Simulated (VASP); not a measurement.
GaP: transverse stress against strain

GaP (zinc blende, F-43m, 20.808 Å³/atom and stress up to 0.18 GPa in the relaxed cell, cube axes along x, y and z) under a strain ε along a cube axis (axis z), the other axes held. PBE in VASP (plane waves, PAW), 480 eV, 10×10×10 Γ-centred mesh, Gaussian smearing 0.05 eV; ions are relaxed, or left where forces stay under 0.02 eV/Å, within the symmetry of each cell. Stress is positive for a compressed cell.

Here s stands for strain and y for stress xx.

| strain (%) | stress xx (GPa) |
|---|---|
| -1.50 | 1.02 |
| -1.00 | 0.73 |
| -0.50 | 0.45 |
| 0.00 | 0.18 |
| 0.50 | -0.08 |
| 1.00 | -0.33 |
| 1.50 | -0.57 |
| 3.00 | ? |

The 7 complete rows are fitted with a straight line, y against s. Means: s 0, y 0.200. About the means, the sum of products is -3.7100 and the sum of squares of s is 7.0000; the slope is their ratio. Least squares gives y = 0.200 - 0.5300·s. Residuals (row less fit): 0.025, 0.000, -0.015, -0.020, -0.015, 0.000, 0.025; standard error 0.020 (degrees of freedom: 5). The slope gives the elastic constant C12 = 53.0 ± 0.8 GPa (± standard error of the fit, which holds the terms cut off).

What does the fit predict for y at s = 3.00, and how far is the calculated value from it?

y = 0.200 - 0.5300 × 3.0 = -1.390 GPa. The calculation gives -1.22 GPa, 0.170 GPa above the prediction (7.6 % of the range of y in the table). The row lies outside the fitted rows, so this is an extrapolation. From the scatter of the fitted rows alone, a prediction at this place has a standard error of 0.032 GPa, so the miss is 5.3 times that.

A polynomial of degree 2 through the 12 other runs of the series gives -1.22 there, so most of the miss is curvature that the fit leaves out. Rows are the converged runs of the series near zero and its far end, less any whose ions stayed unrelaxed beside relaxed ones; series whose fitted rows scatter by over a few per cent of the range, as at a crossing or softening among them, aren't shown in this form. Most that stay on the fit to the last digits aren't either.
